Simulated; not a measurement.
A structure of Sc-slab on MoSSe (a run towards one local minimum of the spacing) (MoSSe trigonal-prismatic (1H); layers strained to one cell) off equilibrium:

```xyz
7
Lattice="3.2171 0.0000 0.0000 -1.6086 2.7861 0.0000 0.0000 0.0000 31.8000" Properties=species:S:1:pos:R:3 pbc="T T T"
S      1.6086     0.9287     9.0000
Mo     0.0000     1.8574    10.5300
Se     1.6086     0.9287    12.2500
Sc     1.6086     0.9287    15.1500
Sc     0.0000     0.0000    17.7000
Sc     1.6086     0.9287    20.2500
Sc     0.0000     0.0000    22.8000
```

All values below come from PBE (plane waves to 420 eV, PAW). No spin–orbit coupling; the runs are not spin-polarised. Its k-point mesh 15×15×1, Fermi–Dirac width 0.05 eV. A dipole correction is on.

Problem. What forces act on the atoms (eV/Å, in the order given)?

Solution. 
```
atom     Fx     Fy      Fz
----  -----  -----  ------
S1    0.000  0.000  -0.146
Mo2   0.000  0.000  -0.184
Se3   0.000  0.000   0.497
Sc4   0.000  0.000  -0.270
Sc5   0.000  0.000  -0.132
Sc6   0.000  0.000   0.163
Sc7   0.000  0.000   0.072
```
